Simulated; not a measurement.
Spinel ZnAl2O4 was calculated with HSE06 (PAW).

Numerical settings: plane-wave cutoff 460 eV, 6×6×6 k mesh, Fermi–Dirac smearing 0.01 eV, scalar-relativistic PAW data made under PBE.

Cell (measured lattice):

Al2ZnO4 has the cubic space group Fd-3m, origin choice 1 (No. 227), the spinel structure, Pearson symbol cF56. Lattice parameters: a = b = c = 8.0883 Å, α = β = γ = 90.00°. Al on 16c is coordinated by 6 O at 1.912 Å (octahedral). Zn on 8b has 4 O at 1.954 Å (tetrahedral). O on 32e is surrounded by 3 Al at 1.912 Å and 1 Zn at 1.954 Å (tetrahedral). (Neighbours: up to the widest gap in distance over summed covalent radii, below 1.35, at either atom; cation-cation and far metal-metal contacts left out.)
(The calculation used a cell of 14 atoms; values per cell refer to that cell.)

Problem. Give the computed band gap.

Solution. 
band gap: 5.95 eV

Note: cell and atoms aren't relaxed at this level (largest force component 0.04 eV/Å, pressure -0.5 GPa).

The result took roughly 14 core-minutes.
